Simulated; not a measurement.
Relaxation of the outer planes of the (10-10) surface of TiB2 in its 1x1 cell (cut with top plane B, bottom plane B), outermost plane spacing 0.88 Å in the ideal cut.

Calculation: PBE (plane waves to 420 eV, PAW).

Slab: 12 atoms, B8Ti4, 9.6 Å thick at the start (thin: gaps and levels are the slab's own); k 12x12x1, smearing 0.1 eV, dipole-corrected; all atoms relaxed; symmetry of the start imposed; no spin, no spin-orbit, no U.

| plane | atoms | bulk spacing to the next (Å) | relaxed spacing (Å) | change (%) | rumpling (Å) |
|---|---|---|---|---|---|
| 1 | B | 0.875 | ? | ? | 0.00 |
| 2 | Ti | 0.875 | 0.959 | 9.6 | 0.00 |

Problem. Complete the blanks.

Solution. 
- 1, relaxed spacing (Å): 0.728
- 1, change (%): -16.9
